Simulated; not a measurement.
A computed series for SnS: response to strain

The parent structure is SnS in the GeS type structure (space group Pnma, No. 62).

```
SnS
1.0
   11.15496     0.00000     0.00000
    0.00000     3.99977     0.00000
    0.00000     0.00000     4.26144
Sn S
4 4
Direct
  0.61841   0.75000   0.61182
  0.88159   0.25000   0.11182
  0.38159   0.25000   0.38818
  0.11841   0.75000   0.88818
  0.35287   0.75000   0.97527
  0.14713   0.25000   0.47527
  0.64713   0.25000   0.02473
  0.85287   0.75000   0.52473
```

Cartesian axes are those of the cell as printed.

Strains are applied to the cell and any free atomic positions relax; under biaxial strain the out-of-plane vector relaxes too; under stress the whole cell relaxes.

Levels (PAW): PBE-D3(BJ) (420 eV, no spin-orbit coupling); r2SCAN (500 eV, spin-orbit coupling left out); HSE06 (420 eV, without spin-orbit coupling); PBE+SOC (420 eV, spin-orbit coupling included).

Band gaps by level, all at the geometries relaxed with PBE-D3(BJ):

```csv
case,PBE-D3(BJ),r2SCAN,HSE06,PBE+SOC
base,0.70 eV,0.87 eV,1.03 eV,0.68 eV
"biaxial strain +2.20 %, plane normal [001], relaxed out of plane",0.67 eV,0.79 eV,1.04 eV,0.65 eV
isotropic strain +1.09 %,0.87 eV,?,?,0.85 eV
"uniaxial stress, 2 GPa tension along x",0.37 eV,?,?,0.35 eV
```

**Question.** Complete the table.

**Answer.** 
- isotropic strain +1.09 %, r2SCAN: 1.07 eV
- isotropic strain +1.09 %, HSE06: 1.24 eV
- uniaxial stress, 2 GPa tension along x, r2SCAN: 0.47 eV
- uniaxial stress, 2 GPa tension along x, HSE06: 0.72 eV

Single points use the geometry relaxed with PBE-D3(BJ). The hybrid gap comes from the SCF mesh plus the semilocal run's edge points and a few special points and is an upper bound. Differences between runs with and without spin-orbit coupling are approximate. Beyond what the load breaks, stability against distortions was not tested.
